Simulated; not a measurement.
Take TiAl (space group P4/mmm, No. 123; a = 2.8241 Å, c = 4.0748 Å; relaxed with 0.1 eV smearing) as the base. Axes: x, y, z lie along a, b, c of the conventional cell.

Level of theory: Kohn–Sham DFT with the PBE functional, run with PAW and 420 eV plane waves, spin-orbit coupling left out.

Before the change:

| Quantity | Result |
|---|---|
| Shortest interatomic distance | 282.4 pm |

Perturbation: tensor shear ε_xz = +1.43 % (engineering shear γ = 0.0286); the atoms relax in the strained cell.

### Question
What happens to the stress, energy relative to the base and shortest interatomic distance?

### Answer
The stress (xx, yy, zz, yz, xz, xy; compression positive) amounts to (0.1, 0.1, 0.1, 0.0, -3.2, 0.0) GPa; the energy increases by 4.6 meV/atom; the shortest interatomic distance is still 282.4 pm.

No phonon test of stability was made. The final runs are not spin-polarised.
